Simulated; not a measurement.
Results of HSE06 (PAW) for A15 Cr₃Si.

Numerical settings: plane-wave cutoff 460 eV, 6×6×6 k mesh, Fermi–Dirac smearing 0.05 eV, no spin polarisation, scalar-relativistic PAW data made under PBE.

Cell (relaxed at this level):

```cif
data_Cr6Si2
_chemical_formula_sum 'Cr6 Si2'
_space_group_name_H-M_alt 'P 1'
_space_group_IT_number 1
_cell_length_a 4.44770
_cell_length_b 4.44770
_cell_length_c 4.44770
_cell_angle_alpha 90.000
_cell_angle_beta 90.000
_cell_angle_gamma 90.000
loop_
_space_group_symop_operation_xyz
  'x, y, z'
loop_
_atom_site_label
_atom_site_type_symbol
_atom_site_fract_x
_atom_site_fract_y
_atom_site_fract_z
_atom_site_occupancy
Cr1 Cr 0.25000 0.00000 0.50000 1
Cr2 Cr 0.50000 0.25000 0.00000 1
Cr3 Cr 0.50000 0.75000 0.00000 1
Cr4 Cr 0.75000 0.00000 0.50000 1
Cr5 Cr 0.00000 0.50000 0.75000 1
Cr6 Cr 0.00000 0.50000 0.25000 1
Si1 Si 0.50000 0.50000 0.50000 1
Si2 Si 0.00000 0.00000 0.00000 1
```

Question: Estimate the bulk modulus B0 and pressure derivative B′ of the bulk modulus that the calculation returns.

Answer: 
bulk modulus B0: 288 GPa
pressure derivative B′ of the bulk modulus: 4.2

Note: the run has no spin polarisation, so it can have missed a magnetic state.

Static lattice: no zero-point or thermal effects.

Computing time: around 29 core-minutes (rough).

The program is a code for electronic structure.
